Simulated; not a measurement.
In2HgTe4: transverse stress against strain

In2HgTe4 (I-4, 34.406 Å³/atom and stress up to 0.01 GPa in the relaxed cell, c along z) under a strain ε along a (axis x), the other axes held. PBEsol in a plane-wave DFT program (PAW, default set), 420 eV, 8×8×8 Γ-centred mesh, Fermi-Dirac smearing 0.05 eV; ions are relaxed, or left where forces stay under 0.02 eV/Å, within the symmetry of each cell. Stress is positive for a compressed cell.

Here s stands for strain and y for stress zz.

| strain (%) | stress zz (GPa) |
|---|---|
| -2.25 | ? |
| -1.50 | 0.33 |
| -0.75 | 0.15 |
| 0.00 | -0.01 |
| 0.75 | -0.16 |
| 1.50 | -0.31 |

Q: Using a straight line, estimate the missing y at s = -2.25 from the other rows, showing the fit.

A: Means: s 0, y 0.000. About the means, the sum of products is -1.1925 and the sum of squares of s is 5.6250; the slope is their ratio. Least squares gives y = 0.000 - 0.2120·s. Residuals (row less fit): 0.012, -0.009, -0.010, -0.001, 0.008; standard error 0.011 (degrees of freedom: 3). The slope gives the elastic constant C13 = 21.2 ± 0.5 GPa (± standard error of the fit, which holds the terms cut off). At the withheld row, y = 0.000 - 0.2120 × (-2.25) = 0.477 GPa. The calculation gives 0.51 GPa, 0.033 GPa above the prediction (4.0 % of the range of y in the table). The row lies outside the fitted rows, so this is an extrapolation. From the scatter of the fitted rows alone, a prediction at this place has a standard error of 0.017 GPa, so the miss is 1.9 times that.

A polynomial of degree 2 through the 5 other runs of the series gives 0.51 there, so most of the miss is curvature that the fit leaves out. The start is a measured cell from the literature; how it stands against other phases or cation orders wasn't checked. Spin-orbit coupling is left out, which can shift these values for the heavy elements here. Rows are the converged runs of the series near zero and its far end; series whose fitted rows scatter by over a few per cent of the range, as at a crossing or softening among them, aren't shown in this form, nor equations of state whose B0' disagrees with the runs' pressures. Most that stay on the fit to the last digits aren't either.
